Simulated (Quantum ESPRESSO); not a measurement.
A self-consistent single point of Ta2O5 (C2, 7 atoms in the cell) with Quantum ESPRESSO.

Method: PBEsol+U, GBRV 1.5 ultrasoft (PBESOL) pseudopotentials (plane waves; Quantum ESPRESSO 7.5).

```xyz
7
Lattice="3.0695 -2.6045 0.0000 3.0695 2.6045 0.0000 -2.8047 0.0000 5.1078" Properties=species:S:1:pos:R:3 pbc="T T T"
Ta     0.3483    -0.1862     1.5046
Ta     2.9860    -0.1862     3.6032
O      0.7878    -1.0879     3.2969
O      2.5466    -1.0879     1.8109
O     -1.6314    -0.3231     4.9076
O      4.9657    -0.3231     0.2002
O      1.6672     1.1576     2.5539
```

Reference input (self-consistent single point, DFT, PBEsol, plane waves, GBRV 1.5 ultrasoft (PBESOL) pseudopotentials): ecutwfc = 40 Ry; ecutrho = 320 Ry; occupations = fixed; potentials = {Ta: ta_pbesol_v1.uspp.F.UPF, O: o_pbesol_v1.2.uspp.F.UPF}; K_POINTS = automatic 5 5 4 0 0 0; nbnd = 34; conv_thr = 1e-10 Ry; mixing_beta = 0.7. This run's input differs from it in these lines:

```diff
@@ -38,2 +38,4 @@
   -2.8046620000     0.0000000000     5.1078040000
+HUBBARD {ortho-atomic}
+U Ta-5d 5
```

Log, with long lists cut:

```
     Self-consistent Calculation

     iteration #  1     ecut=    40.00 Ry     beta= 0.70

     =================== HUBBARD OCCUPATIONS ===================
     ------------------------ ATOM    1 ------------------------
     Tr[ns(  1)] =   1.59607
     eigenvalues:
       0.115  0.131  0.162  0.191  0.199
     ------------------------ ATOM    2 ------------------------
     Tr[ns(  2)] =   1.59607
     eigenvalues:
       0.115  0.131  0.162  0.191  0.199

     Number of occupied Hubbard levels =    3.1921

     negative rho (up, down):  1.949E-01 0.000E+00

     total energy              =    -442.72260068 Ry
   [... lines left out ...]
     estimated scf accuracy    <      15.00487402 Ry

     iteration #  3     ecut=    40.00 Ry     beta= 0.70

     negative rho (up, down):  1.968E-01 0.000E+00

     total energy              =    -444.43620354 Ry
     estimated scf accuracy    <       0.24834365 Ry

   [... 10 blocks of this kind left out ...]

     iteration # 14     ecut=    40.00 Ry     beta= 0.70

     negative rho (up, down):  1.990E-01 0.000E+00

     total energy              =    -444.45493829 Ry
     estimated scf accuracy    <          2.5E-10 Ry

     iteration # 15     ecut=    40.00 Ry     beta= 0.70

     negative rho (up, down):  1.990E-01 0.000E+00
     End of self-consistent calculation

     =================== HUBBARD OCCUPATIONS ===================
     ------------------------ ATOM    1 ------------------------
     Tr[ns(  1)] =   2.71380
     eigenvalues:
       0.208  0.234  0.282  0.307  0.326
     ------------------------ ATOM    2 ------------------------
     Tr[ns(  2)] =   2.71380
     eigenvalues:
       0.208  0.234  0.282  0.307  0.326

     Number of occupied Hubbard levels =    5.4276

     highest occupied, lowest unoccupied level (ev):    10.2036   13.2499

!    total energy              =    -444.45493829 Ry
     estimated scf accuracy    <          2.8E-12 Ry

     Hubbard energy            =       0.71943528 Ry

     convergence has been achieved in  15 iterations

     negative rho (up, down):  1.990E-01 0.000E+00

   [... lines left out ...]
     Total force =     0.017189     Total SCF correction =     0.000004
   [... lines left out ...]

     negative rho (up, down):  1.990E-01 0.000E+00
          total   stress  (Ry/bohr**3)                   (kbar)     P=      -40.76
  -0.00030308   0.00000000  -0.00007640          -44.59        0.00      -11.24
   0.00000000  -0.00029893   0.00000000            0.00      -43.97        0.00
  -0.00007640   0.00000000  -0.00022923          -11.24        0.00      -33.72

   JOB DONE.
```

The run converged in 15 iterations. Against the reference run the pressure goes from -7.36 to -4.08 GPa, the largest force goes from 0.187 to 0.223 eV/Å and the gap on the mesh goes from 2.533 to 3.046 eV.

The starting cell comes from a database of computed structures (which also holds hypothetical and non-ambient phases and stackings), without a prior relaxation at this level. Spin-orbit coupling is off. Spin polarisation is off. The U value is a test value; Ta is formally d0 here, a closed shell. With a pressure of about -4 GPa the cell is away from its equilibrium volume at this level.

Cost on one core of a shared machine: roughly 2 min.
